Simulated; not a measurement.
**Enthalpy of formation of ZrCu (Pm-3m, No. 221; start mp-2210) at several levels of theory**

No measured value is used here.

```json
[
 {"level (code)": "LDA", "value (eV/atom)": "-0.118"},
 {"level (code)": "PBE", "value (eV/atom)": "-0.121"},
 {"level (code)": "PBEsol", "value (eV/atom)": "-0.115"},
 {"level (code)": "r²SCAN", "value (eV/atom)": "(withheld)"}
]
```

### Question
Fill in the missing entries.

### Answer

- r²SCAN, value (eV/atom): -0.099

LDA, PBE, PBEsol, r²SCAN: the relaxation could not lower the start's symmetry, so the cell can be a saddle point above a distorted one. Each level is taken at its own relaxed cell. The program's density-functional and Hartree–Fock values are scalar-relativistic unless marked +SOC, with PAW data made under PBE.

A start named mp-… is a Materials Project structure, which can be a computed phase never made.
